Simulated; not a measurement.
A 72-atom cell of Sn on the Se site in orthorhombic SnSe, charge +3, off equilibrium (a step of a relaxation). Calculation: PBE-D3(BJ), PAW (plane waves to 420 eV). 2×2×2 shifted k-points, spin-polarised from a moment of 1 μB. The relaxation began from host sites, with small random moves.

```
72
Lattice="11.504 0.000 0.000 0.000 12.513 0.000 0.000 0.000 13.143" Properties=species:S:1:pos:R:3 pbc="T T T"
Sn     1.323     0.929     0.339
Sn     4.538     3.103     2.662
Sn     7.121     1.049     1.774
Sn    10.098     3.156     3.989
Sn     1.517     3.124     2.405
Se     4.060     1.055     0.098
Se     7.399     3.131     4.267
Se     9.877     1.030     2.077
Sn     1.361     0.997     4.849
Sn     4.395     3.129     7.000
Sn     7.105     1.044     6.146
Sn    10.139     3.126     8.355
Se     1.633     3.114     6.674
Se     4.120     1.048     4.473
Se     7.388     3.129     8.638
Se     9.880     1.062     6.437
Sn     1.352     1.038     9.186
Sn     4.410     3.134    11.364
Sn     7.117     1.046    10.525
Sn    10.119     3.125    12.703
Se     1.638     3.129    11.091
Se     4.107     1.034     8.883
Se     7.391     3.121    13.030
Se     9.870     1.041    10.836
Sn     1.393     5.334     0.336
Sn     4.403     7.308     2.611
Sn     7.114     5.206     1.770
Sn    10.140     7.307     3.951
Se     1.630     7.290     2.278
Se     4.109     5.221     0.130
Se     7.393     7.294     4.269
Se     9.876     5.229     2.067
Sn     1.407     5.220     4.862
Sn     4.395     7.290     6.988
Sn     7.111     5.212     6.151
Sn    10.135     7.303     8.341
Se     1.622     7.303     6.681
Se     4.140     5.193     4.500
Se     7.384     7.299     8.646
Se     9.886     5.195     6.438
Sn     1.344     5.212     9.185
Sn     4.405     7.306    11.377
Sn     7.110     5.214    10.525
Sn    10.145     7.298    12.716
Se     1.628     7.288    11.078
Se     4.106     5.216     8.873
Se     7.390     7.294    13.027
Se     9.868     5.209    10.838
Sn     1.365     9.387     0.413
Sn     4.410    11.451     2.602
Sn     7.111     9.382     1.769
Sn    10.135    11.460     3.955
Se     1.635    11.485     2.276
Se     4.118     9.384     0.109
Se     7.394    11.476     4.267
Se     9.866     9.386     2.082
Sn     1.353     9.383     4.786
Sn     4.404    11.475     6.999
Sn     7.109     9.383     6.153
Sn    10.141    11.461     8.342
Se     1.628    11.470     6.680
Se     4.112     9.392     4.500
Se     7.388    11.471     8.645
Se     9.868     9.384     6.461
Sn     1.355     9.384     9.203
Sn     4.395    11.462    11.372
Sn     7.112     9.392    10.525
Sn    10.154    11.474    12.720
Se     1.631    11.471    11.073
Se     4.106     9.386     8.874
Se     7.397    11.475    13.032
Se     9.869     9.386    10.832
```

### Question
Which atoms (counted from 1) feel the largest forces, and how much energy is released by the end of this relaxation?

### Answer

```json
[
 {"atom": "Sn25", "Fx": "0.03", "Fy": "0.30", "Fz": "-0.25", "size (eV/Å)": "0.39"},
 {"atom": "Sn1", "Fx": "0.08", "Fy": "-0.29", "Fz": "-0.25", "size (eV/Å)": "0.39"},
 {"atom": "Sn5", "Fx": "-0.30", "Fy": "0.00", "Fz": "0.19", "size (eV/Å)": "0.35"},
 {"atom": "Sn2", "Fx": "0.31", "Fy": "0.05", "Fz": "0.09", "size (eV/Å)": "0.32"}
]
```
Relaxation lowers the energy by 0.43 eV.
